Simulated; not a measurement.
## A computed series for SrTe: response to strain

The parent structure is SrTe in the rock salt structure (space group Fm-3m, No. 225; a = 6.719 Å). Axes: x, y, z lie along the cube axes.

Strains are applied to the cell and any free atomic positions relax; under biaxial strain the out-of-plane vector relaxes too.

Level of theory: PBE, PAW, 420 eV (no spin-orbit coupling).

```json
[
 {"biaxial strain, plane normal [111], relaxed out of plane (%)": "-2.5", "band gap (eV)": "1.62"},
 {"biaxial strain, plane normal [111], relaxed out of plane (%)": "-2.08", "band gap (eV)": "1.65"},
 {"biaxial strain, plane normal [111], relaxed out of plane (%)": "-1.67", "band gap (eV)": "1.68"},
 {"biaxial strain, plane normal [111], relaxed out of plane (%)": "-1.25", "band gap (eV)": "1.71"},
 {"biaxial strain, plane normal [111], relaxed out of plane (%)": "-0.83", "band gap (eV)": "1.74"},
 {"biaxial strain, plane normal [111], relaxed out of plane (%)": "-0.42", "band gap (eV)": "?"},
 {"biaxial strain, plane normal [111], relaxed out of plane (%)": "0", "band gap (eV)": "1.78"}
]
```

Q: Fit E_g = E₀ + Dε (ε in %) to the rows shown and predict the withheld row.

A: Least squares on the printed values gives E₀ = 1.79 eV, D = 65.1 meV per % of strain (largest residual 0.01 eV); this predicts 1.76 eV, and the run gives 1.76 eV, in agreement.

With Te present, leaving out spin-orbit coupling can change the band edges. Whether these cells are dynamically stable was not tested.
